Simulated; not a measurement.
Method: PBE (plane waves to 420 eV, PAW).

Planar average of the electrostatic potential across the slab, in eV from the Fermi level, for a constructed model of the (100) surface of silicon, from a spin-polarised start, top plane replaced by bridging Te, 1x1 (bottom of the slab: monofluoride dimers):

| z (Å) | V (eV) |
|---|---|
| 4.01 | 5.63 |
| 4.30 | 5.63 |
| 4.58 | 5.63 |
| 4.87 | 5.63 |
| 5.16 | 5.63 |
| 5.44 | 5.63 |
| 5.73 | 5.63 |
| 6.02 | 5.63 |
| 6.30 | 5.63 |
| 6.59 | 5.62 |
| 6.88 | 5.59 |
| 7.16 | 5.51 |
| 7.45 | 5.27 |
| 7.73 | 3.82 |
| 8.02 | 1.49 |
| 8.31 | 0.32 |
| 8.59 | 0.49 |
| 8.88 | 1.11 |
| 9.17 | -0.97 |
| 9.45 | -4.34 |
| 9.74 | -6.40 |
| 10.03 | -6.54 |
| 10.31 | -5.94 |
| 10.60 | -6.25 |
| 10.89 | -6.98 |
| 11.17 | -6.45 |
| 11.46 | -4.81 |
| 11.74 | -4.17 |
| 12.03 | -5.60 |
| 12.32 | -6.58 |
| 12.60 | -5.94 |
| 12.89 | -4.39 |
| 13.18 | -4.40 |
| 13.46 | -5.96 |
| 13.75 | -6.60 |
| 14.04 | -5.62 |
| 14.32 | -4.18 |
| 14.61 | -4.79 |
| 14.90 | -6.30 |
| 15.18 | -6.54 |
| 15.47 | -5.27 |
| 15.76 | -4.12 |
| 16.04 | -5.22 |
| 16.33 | -6.58 |
| 16.61 | -6.46 |
| 16.90 | -5.05 |
| 17.19 | -4.45 |
| 17.47 | -5.81 |
| 17.76 | -6.65 |
| 18.05 | -5.74 |
| 18.33 | -3.78 |
| 18.62 | -3.22 |
| 18.91 | -2.71 |
| 19.19 | -0.38 |
| 19.48 | 0.94 |
| 19.77 | -0.51 |
| 20.05 | -1.59 |
| 20.34 | 0.12 |
| 20.62 | 2.30 |
| 20.91 | 3.21 |
| 21.20 | 3.61 |
| 21.48 | 3.79 |
| 21.77 | 3.86 |
| 22.06 | 3.90 |
| 22.34 | 3.91 |
| 22.63 | 3.92 |
| 22.92 | 3.92 |
| 23.20 | 3.92 |
| 23.49 | 3.92 |
| 23.78 | 3.92 |

Model: 18-atom slab, 11.4 Å thick at the start with caps and adatoms (thin: gaps and levels are the slab's own), 4x7x1 mesh, Fermi-Dirac 0.025 eV, dipole correction, 4 atoms held, the rest relaxed; symmetry of the start imposed; spin-polarised from one start with parallel moments (other orders not tried), no spin-orbit, no U. The slab shows no gap on its mesh. The starting moment vanished. It is one candidate, not shown to be the stable structure of the face.

Task: The surface cell has an area of 29.92 Å². What dipole along the normal does the step between the two vacuum levels imply?

Result: the top vacuum level lies 1.71 eV below the bottom one; p = −ε₀ A ΔV (ε₀ = 0.005526 e/(V·Å)) gives 0.28 e·Å a cell.
